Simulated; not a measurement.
# Re: pressure series

The reference is Re in the hcp (Mg type) structure (space group P6_3/mmc, No. 194; a = 2.775 Å, c = 4.483 Å).

Cell and atoms are relaxed at each pressure.

The values are results of DFT with PBE, PAW potentials and a 420 eV plane-wave cutoff, without spin-orbit coupling, not measurements.

Notes on the quantities. enthalpy: H = E + PV relative to the base's energy.

| change | shortest interatomic distance | enthalpy |
|---|---|---|
| base | 2.755 Å | – |
| pressure −2 GPa | 2.760 Å | -0.19 eV/atom |
| pressure −1 GPa | (withheld) | -0.09 eV/atom |
| pressure 0.9 GPa | 2.753 Å | +0.08 eV/atom |
| pressure 2.1 GPa | 2.750 Å | +0.20 eV/atom |
| pressure 4.5 GPa | 2.744 Å | +0.42 eV/atom |
| pressure 9 GPa | 2.734 Å | +0.83 eV/atom |
| pressure 15 GPa | 2.721 Å | +1.37 eV/atom |
| pressure 22.5 GPa | 2.705 Å | +2.04 eV/atom |
| pressure 30 GPa | 2.691 Å | +2.70 eV/atom |

Some entries are withheld; estimate them.


- pressure −1 GPa, shortest interatomic distance: 2.758 Å

Load acts through the strain it causes; cell and atoms are relaxed under it. No phonon test of stability was made. Competing high-pressure phases were not computed. All final runs are without spin polarisation.
